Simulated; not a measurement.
Data:

```yaml
crystal:
  lattice:
    - [5.36580, 0.00000, 0.00000]
    - [0.00000, 7.58839, 0.00000]
    - [0.00000, 3.79420, 4.15146]
  atoms:
    - { symbol: K, position: [0.00000, 0.00000, 0.00000] }
    - { symbol: Sr, position: [0.50000, 0.50000, 0.00000] }
    - { symbol: Cl, position: [0.50000, 0.50000, 0.50000] }
    - { symbol: Cl, position: [0.00000, 0.50000, 0.00000] }
    - { symbol: Cl, position: [0.50000, 0.00000, 0.50000] }
```

No spin polarisation.

The values are results of DFT with r2SCAN, PAW potentials and a 500 eV plane-wave cutoff, spin-orbit coupling left out, not measurements. Γ-centred 6×6×6 mesh, Fermi–Dirac width 0.05 eV.

**Question.** What band gap does the calculation give?

**Answer.** 5.19 eV.

**Question.** Estimate the electron mass.

**Answer.** 0.45 mₑ out of plane, 0.51 mₑ in plane (at Γ).

The cells carry an imposed strain or load. Masses are band curvatures over ±0.01 Å⁻¹ around the edge. Whether these cells are dynamically stable was not tested. The cell was made from KSrCl3 in the cubic perovskite structure (space group Pm-3m, No. 221; a hypothetical phase, not in the database extracts checked) by this change: biaxial strain −4.80 %, plane normal [110], relaxed out of plane. Many cubic perovskites are stable only at high temperature; tilts and polar distortions were not tested.
